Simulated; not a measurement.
The parent structure is CdSe in the zinc blende structure (space group F-43m, No. 216).

```
CELL_PARAMETERS angstrom
      0.00000     3.04079     3.04079
      3.04079     0.00000     3.04079
      3.04079     3.04079     0.00000
ATOMIC_POSITIONS crystal
  Cd 0.00000 0.00000 0.00000
  Se 0.25000 0.25000 0.25000
```

Cartesian axes are those of the cell as printed.

Calculations: PBEsol, scalar-relativistic without spin-orbit coupling.

The change: biaxial strain +1.67 %, plane normal [111], relaxed out of plane (Cartesian); in-plane vectors clamped, the third vector and the atoms free.

**Question.** What happens to the energy relative to the base?

**Answer.** The energy rises by 4.1 meV/atom.

**Question.** What does the calculation give for the out-of-plane strain after the change?

**Answer.** The out-of-plane strain amounts to -1.48 %.

No phonon test of stability was made.
